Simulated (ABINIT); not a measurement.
# A short convergence ladder for FePt (P4/mmm, 2 atoms in the cell)

```
CELL_PARAMETERS angstrom
      2.73360     0.00000     0.00000
      0.00000     2.73360     0.00000
      0.00000     0.00000     3.72855
ATOMIC_POSITIONS crystal
  Fe 0.00000 0.00000 0.00000
  Pt 0.50000 0.50000 0.50000
```
Moments meant for the start (each program seeds them in its own way; μB, in the order of the atoms Fe Pt): 3.0 0.0.

Base method: PBE, norm-conserving pseudopotentials (PseudoDojo nc-sr-05 PBE standard) (plane waves; ABINIT 10.0.3).

Base settings: pseudos = [Fe.upf, Pt.upf]; ecut = 1225 eV; ixc = 11; nsppol = 2; occopt = 7; tsmear = 0.1 eV; ngkpt = 6 6 4; nshiftk = 1; shiftk = 0 0 0; potentials = PseudoDojo nc-sr-05 PBE standard.

Core times come from one kind of shared machine, to one figure; runs under 30 s give none.

**The force threshold of a relaxation**

On FePt (P4mm, 2 atoms in the cell): one atom moved by 0.15 angstrom.

In this ladder: ionmov = 2; ntime = 40.

The mesh stays at the base's, so the ladder's end is converged at best in this setting alone.

Only quantities that move along the ladder and can be compared are tabulated. The two loosest thresholds stop at the same relaxation step, so the difference between their core times is machine noise, not a saving.

| tolmxf | largest force left (eV/Å) | relaxation steps | core time / last (rough) |
|---|---|---|---|
| 0.00389 Ha/bohr | 0.0477 | 3 | 0.6 |
| 0.000972 Ha/bohr | 0.0477 | 3 | 0.8 |
| 0.000389 Ha/bohr | 0.0011 | 4 | 1.0 |
| 9.72e-05 Ha/bohr | 0.0011 | 4 | 1 |

Coarsest tolmxf that holds the largest force left within 0.01 eV/Å of the last step, with all finer ones: 0.000389 Ha/bohr; the step before is off by 0.047 eV/Å.

On the base run: the starting cell has typed, rounded lattice constants, without a prior relaxation at this level. Its lattice was rescaled by up to half a per cent. The magnetic order is the one reached from the typed start; others were not searched systematically. Without a gap this mesh is coarse (it stands for a supercell whose shortest vector is 15 Å).
